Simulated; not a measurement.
Given:

```yaml
crystal:
  lattice:
    - [0.00000, 2.79484, 2.79484]
    - [2.79484, 0.00000, 2.79484]
    - [2.79484, 2.79484, 0.00000]
  atoms:
    - { symbol: Zn, position: [0.00000, 0.00000, 0.00000] }
    - { symbol: Se, position: [0.25000, 0.25000, 0.25000] }
```

No spin polarisation.

Method: PBE/PAW, no spin-orbit coupling. k-mesh 10×10×10 (Γ-centred); smearing 0.05 eV (Fermi–Dirac).

What is the computed space group?

F-43m (No. 216).

What is the computed gap character?

Direct at Γ.

The cells carry an imposed strain or load. No phonon test of stability was made. The cell was made from ZnSe in the zinc blende structure (space group F-43m, No. 216) by this change: isotropic strain −2.50 %.
